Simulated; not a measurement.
Start from SiC (space group P6_3mc, No. 186; a = 3.079 Å, c = 15.107 Å).

Structures relaxed with PBEsol, without spin-orbit coupling, earlier PAW set.

Base:

Simulated powder pattern, Cu Kα1, λ = 1.54056 Å (kinematic, ideal powder, no thermal factors, no anomalous dispersion; the 10 strongest lines at most, above 2 %, up to 2θ = 90°):

| 2θ (°) | I/Imax (%) | hkl |
|---|---|---|
| 34.12 | 56 | (101) |
| 35.63 | 67 | (006) |
| 35.68 | 100 | (102) |
| 38.16 | 60 | (103) |
| 41.42 | 24 | (104) |
| 54.67 | 12 | (107) |
| 59.98 | 31 | (108) |
| 60.05 | 61 | (110) |
| 65.67 | 28 | (109) |
| 71.81 | 47 | (116) |

One thing is altered: full substitution Si → Re; the structure is relaxed again.

After the change:

Simulated powder pattern, Cu Kα1, λ = 1.54056 Å (kinematic, ideal powder, no thermal factors, no anomalous dispersion; the 10 strongest lines at most, above 2 %, up to 2θ = 90°):

```csv
2θ (°),I/Imax (%),hkl
30.51,44,(101)
32.78,100,(102)
36.28,95,(103)
40.74,52,(104)
41.34,39,(006)
52.75,61,(110)
63.51,16,(202)
65.70,18,(203)
69.14,53,(116)
89.04,17,(213)
```

The indices refer to each structure's own conventional cell; one index is shown for lines that coincide.

Stability against distortions was not tested. As relaxed here, ReC is a hypothetical phase, not in the database extracts checked. All final runs are without spin polarisation. ReC changed shape or symmetry markedly on relaxing and may have left the parent's structure type.
